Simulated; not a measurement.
A self-consistent single point of VW3 (I4mm, 4 atoms in the cell) with the unnamed code.

Level of theory: LDA (PW92), harder PAW files (source: dft) made with PBE (plane waves; the unnamed code).

```
VW3
1.0
    0.00000     3.10949     3.10949
    3.10949     0.00000     3.10949
    3.10949     3.10949     0.00000
V W
1 3
Direct
  0.00804   0.00804   0.99196
  0.25000   0.25000   0.25000
  0.75000   0.75000   0.75000
  0.50000   0.50000   0.50000
```

Reference input (self-consistent single point, DFT, LDA (PW92), plane waves, default PAW files made with PBE): basis.ecutwfc = 420 eV; kpoints.mp_grid.grid = 7 7 7; hamiltonian.xc = lda; hamiltonian.pseudopotentials = {kind: paw} (the program's default PAW files); scf.occupations.method = gaussian; scf.occupations.width = 0.1 eV. This run's input differs from it in these lines:

Unnamed-code input:
```diff
@@ -11,3 +11,3 @@
 basis:
-  ecutwfc: 420.0 eV
+  ecutwfc: 380.0 eV
 kpoints:
@@ -16,3 +16,3 @@
   xc: lda
-  pseudopotentials: { kind: paw }
+  pseudopotentials: { kind: paw, source: dft }
 scf:
```

The program printed (abridged):

```
SCF iter   1: F=—  HF=-55609.913667 eV  |F-HF|=—  |Δ(HF+E_count)|=         —  Δρ=1.69e-1  dr2=2.88e1  ethr=3.10e-3  ⟨swp⟩=5.1  Hψ=9170  notcnv=0  defer=1
all-band conjugate gradients solve this SCF's bands
preconditioner: auto → Kerker (q_TF=auto, 2.955 Å⁻¹)
SCF iter   2: F=—  HF=-55601.401335 eV  |F-HF|=—  |Δ(HF+E_count)|=    8.51e0  Δρ=7.49e-2  dr2=4.63e0  ethr=3.10e-3  ⟨swp⟩=2.4  Hψ=4976  notcnv=0  defer=129
   [... lines left out ...]
SCF iter   6: F=—  HF=-55601.048965 eV  |F-HF|=—  |Δ(HF+E_count)|=   5.37e-5  Δρ=1.79e-4  dr2=1.25e-5  ethr=3.37e-7  ⟨swp⟩=2.3  Hψ=3504  notcnv=0  defer=128
SCF iter   7: F=—  HF=-55601.048979 eV  |F-HF|=—  |Δ(HF+E_count)|=   1.48e-5  Δρ=6.67e-5  dr2=1.56e-6  ethr=1.29e-8  ⟨swp⟩=2.0  Hψ=4239  notcnv=0  defer=128
SCF iter   8: F=—  HF=-55601.048978 eV  |F-HF|=—  |Δ(HF+E_count)|=   1.37e-6  Δρ=1.88e-5  dr2=1.50e-7  ethr=1.61e-9  ⟨swp⟩=2.0  Hψ=4172  notcnv=0  defer=128
SCF iter   9: F=-55601.048978 eV  HF=-55601.048978 eV  |F-HF|=4.65e-9  |Δ(HF+E_count)|=   4.54e-8  Δρ=4.10e-6  dr2=8.62e-9  ethr=1.03e-10  ⟨swp⟩=9.2  Hψ=8198  notcnv=0
SCF 1 converged in 9 iterations: F = -55601.048978 eV  dr2 = 8.62e-9
Free energy (F): -55601.048978 eV
Internal energy: -55601.036176 eV  (E = F + TS)
E sigma→0 (E₀):  -55601.042577 eV
Entropy (-TS):   -0.012802 eV (-3.200 meV/atom)
Fermi energy:    24.868645 eV
--- Forces (eV/Å), atoms counted from 1 ---
  atom   1  V      0.00000000     0.00000000    -0.57677791
  atom   2  W      0.00000000     0.00000000     0.16353650
  atom   3  W      0.00000000    -0.00000000     0.16353650
  atom   4  W      0.00000000     0.00000000     0.24974910
--- Stress (GPa, compression-positive) ---
      -12.049679       0.000000       0.000000
        0.000000     -12.049679       0.000000
        0.000000       0.000000     -11.692855
  P = ⅓ Tr σ = -11.9307 GPa (-119.307 kbar)
  The stress holds the Pulay correction. Without it, at fixed plane waves, as pw.x and ABINIT print it: P = -2332.6335 GPa
```

The run converged in 9 iterations. Against the reference run the pressure goes from -6.41 to -11.93 GPa and the largest force goes from 0.629 to 0.577 eV/Å.

The starting cell comes from a database of computed structures (which also holds hypothetical and non-ambient phases and stackings), without a prior relaxation at this level. Its lattice was rescaled by up to half a per cent. One atom was moved a little off its site on purpose. Spin polarisation is off. The unnamed code's pressure includes its estimate of the finite-basis (Pulay) stress. Without the estimate this run gives -2332.63 GPa. The cutoff lies far below the one recommended for these files, and the huge Pulay term shows that the basis is far from converged. The pressure and forces are therefore unreliable, and their changes from the reference run don't show what the harder files do at a sufficient cutoff.
